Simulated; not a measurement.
Response to strain in NiTe2

Consider NiTe$_{2}$ in the CdI2 type structure (space group P-3m1, No. 164; not spin-polarised; layered, stacked along the Cartesian z axis; relaxed with 0.1 eV smearing).

```yaml
crystal:
  lattice:
    - [3.84850, 0.00000, 0.00000]
    - [-1.92425, 3.33290, 0.00000]
    - [0.00000, 0.00000, 5.28935]
  atoms:
    - { symbol: Ni, position: [0.00000, 0.00000, 0.00000] }
    - { symbol: Te, position: [0.33333, 0.66667, 0.24633] }
    - { symbol: Te, position: [0.66667, 0.33333, 0.75367] }
```

Cartesian axes are those of the cell as printed.

Strains are applied to the cell and any free atomic positions relax; under biaxial strain the out-of-plane vector relaxes too.

Level of theory: r2SCAN+rVV10/PAW, no spin-orbit coupling.

Notes on the quantities. pressure: mean of the normal stresses, compression positive; energy relative to the base: free energy F.

```json
[
 {"variant": "base", "volume per atom": "22.61 Å³", "pressure": "0.0 GPa", "energy relative to the base": "0 meV/atom"},
 {"variant": "biaxial strain −4.93 %, plane normal [001], relaxed out of plane", "volume per atom": "22.33 Å³", "pressure": "4.0 GPa", "energy relative to the base": "–"},
 {"variant": "isotropic strain −1.34 %", "volume per atom": "21.72 Å³", "pressure": "2.8 GPa", "energy relative to the base": "+7.4 meV/atom"},
 {"variant": "isotropic strain +2.73 %", "volume per atom": "24.52 Å³", "pressure": "-4.0 GPa", "energy relative to the base": "+26 meV/atom"},
 {"variant": "isotropic strain +4.98 %", "volume per atom": "26.16 Å³", "pressure": "-6.3 GPa", "energy relative to the base": "+80 meV/atom"},
 {"variant": "uniaxial strain ε_xx = −1.90 %", "volume per atom": "22.19 Å³", "pressure": "___", "energy relative to the base": "___"}
]
```

Q: Some entries are withheld; estimate them.

A: 
- uniaxial strain ε_xx = −1.90 %, pressure: 1.5 GPa
- uniaxial strain ε_xx = −1.90 %, energy relative to the base: +3.6 meV/atom

Whether these cells are dynamically stable was not tested. Starting moments died away, wholly or in part, for the base; another magnetic solution may exist. The final runs are not spin-polarised.
